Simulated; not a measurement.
Results of PBE0 form with 20 % exact exchange (PAW) for ZnSnN2 (model structure, from the alpha NaFeO2 type, R-3m, No. 166).

Numerical settings: plane-wave cutoff 460 eV, 10×10×10 k mesh, Fermi–Dirac smearing 0.01 eV, scalar-relativistic PAW data made under PBE.

Cell (relaxed with PBE-D3(BJ)):

```
CELL_PARAMETERS angstrom
      1.58752     0.91656     5.15528
     -1.58752     0.91656     5.15528
      0.00000    -1.83311     5.15528
ATOMIC_POSITIONS crystal
  Sn 0.00000 0.00000 0.00000
  Zn 0.50000 0.50000 0.50000
  N  0.25285 0.25285 0.25285
  N  0.74715 0.74715 0.74715
```

Predict the band gap and smallest direct gap on the k points sampled.


- band gap: 2.08 eV
- smallest direct gap on the k points sampled: 2.26 eV

Note: the cell keeps the symmetry of its start, so it can be a saddle point; cell and atoms aren't relaxed at this level (largest force 0.37 eV/Å, pressure -1.8 GPa).

Spin–orbit coupling is not included.

Computed values are for the static lattice.

A model structure was made by putting elements into a prototype or built by hand; it is no filed structure, need not be a known phase, and can be a saddle point held by its symmetry.

The program is a quantum-chemistry and plane-wave code.
